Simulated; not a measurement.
KNbO3 with two functionals, electrons 1.0×10^22 cm⁻³

Base system: KNbO₃ (space group P4mm, No. 99; a = 3.993 Å, c = 4.223 Å).

(Cell as relaxed with PBE.)

Levels (PAW): PBE (420 eV, no spin-orbit coupling); r2SCAN (500 eV, no spin-orbit coupling).

Each level relaxes its own structure.

```json
[
 {"base": "volume per atom", "PBE": "13.46 Å³", "r2SCAN": "12.98 Å³"},
 {"base": "lattice parameter a", "PBE": "3.993 Å", "r2SCAN": "3.975 Å"},
 {"base": "band gap", "PBE": "1.60 eV", "r2SCAN": "2.00 eV"}
]
```

Perturbation: electrons 1.0×10^22 cm⁻³, on a uniform background at fixed cell, with the atoms relaxed. At both levels the doped crystal loses its polar distortion (P4mm becomes P4/mmm), so the shift of the gap includes this change of structure.

```csv
quantity,PBE,r2SCAN
Fermi level relative to the doped band's edge (positive inside the band; to 0.05 eV),+0.85 eV,+0.90 eV
shift of the gap caused by the change,+0.39 eV,+0.45 eV
gap between the host's bands,1.98 eV,2.45 eV
largest internal atomic displacement,0.158 Å,0.128 Å
```

PBE's shift of the gap caused by the change lies 0.06 eV below r2SCAN's; PBE's gap between the host's bands lies 0.47 eV below r2SCAN's; PBE's largest internal atomic displacement lies 0.030 Å above r2SCAN's. Neither level is exact; r2SCAN is the comparison here, not a measurement.

Charged cell with a jellium background: band edges are those of the host's band count, energies are not comparable with the neutral cell, and many-body gap narrowing is missing. Whether these cells are dynamically stable was not tested. This is not the structure that KNbO3 has at room temperature and ambient pressure.
